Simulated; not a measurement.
This concerns the energy of one form of CaO over another. The value is E(A) − E(B), in meV per atom.

A: CaO (R-3m), 4 atoms in the cell, strained: lattice held at the given values; this is a structure built by hand that this text hasn't matched to a measured one, k-point mesh 7×7×7 on the run's own vectors.
```
CELL_PARAMETERS angstrom
      6.35845     0.00000     0.00000
      4.38721     4.60242     0.00000
      4.38721     1.87906     4.20135
ATOMIC_POSITIONS crystal
  Ca 0.50000 0.50000 0.50000
  Ca 0.00000 0.00000 0.00000
  O  0.75000 0.75000 0.75000
  O  0.25000 0.25000 0.25000
```

B: CaO (rock salt, Fm-3m), 2 atoms in the cell, k-point mesh 12×12×12 on the run's own vectors.
```yaml
crystal:
  lattice:
    - [0.00000, 2.41506, 2.41506]
    - [2.41506, 0.00000, 2.41506]
    - [2.41506, 2.41506, 0.00000]
  atoms:
    - { symbol: Ca, position: [0.00000, 0.00000, 0.00000] }
    - { symbol: O, position: [0.50000, 0.50000, 0.50000] }
```

Computed with an electronic-structure code (plane waves, PAW), its PAW set soft_1, cutoff 420 eV, 500 eV for r2SCAN. The structures are at rest with PBE, within the held lattices; other levels are single points on them. HSE06 runs on coarser k-point meshes, mended by the PBE difference between the two meshes. Neutral cells; Fermi-Dirac smearing of at most 0.05 eV in the solids, energies taken to zero width. The lattices are those relaxed with PBE or held as stated, so at other levels the solids can be strained, which adds to the spread. A dispersion term (D3(BJ), or D4 for r2SCAN) was computed beside these levels and is taken off wherever the name lacks it. No zero-point or thermal terms. No phonons were computed, so the higher form may be unstable once its symmetry is let go.

Q: What value does HSE06 give?

A: 2198 meV/atom for A less B, so CaO (rock salt, Fm-3m) (B) lies lower.

Q: List the value at the remaining levels and say how far they part.

A: 
```tsv
Functional	value (meV/atom)	less HSE06
PBE	1975	-223
r2SCAN	2210	12
```

The levels shown span 235 meV/atom, from PBE (1975) to r2SCAN (2210).

The program is a code for electronic structure.
